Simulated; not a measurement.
# What uniaxial strain ε_xx = −1.00 % does to HfB2

The reference is HfB2 (space group P6/mmm, No. 191; a = 3.1457 Å, c = 3.4863 Å; relaxed with 0.1 eV smearing). Axes: x lies along a and z along c of the hexagonal cell.

It is then changed as follows: the cell is compressed by 1.00 % along x with no lateral relaxation, atoms relaxed at fixed cell.

Level of theory: PBE, without spin-orbit coupling. k-mesh 21×21×17 (Γ-centred); smearing 0.1 eV (Fermi–Dirac).

Volume per atom: 9.86 Å³ (base 9.96 Å³)
Space group: Cmmm (No. 65) (base P6/mmm (No. 191))
Shortest interatomic distance: 1.802 Å (base 1.816 Å)
Energy relative to the base (free energy F): +1.9 meV/atom
Pressure (mean of the normal stresses, compression positive): 2.7 GPa (base 0.0 GPa)
Band gap: zero (base zero)
Stress (xx, yy, zz, yz, xz, xy; compression positive): (6.2, 0.7, 1.2, 0.0, 0.0, 0.0) GPa

Stability against distortions was not tested. The final runs are not spin-polarised.
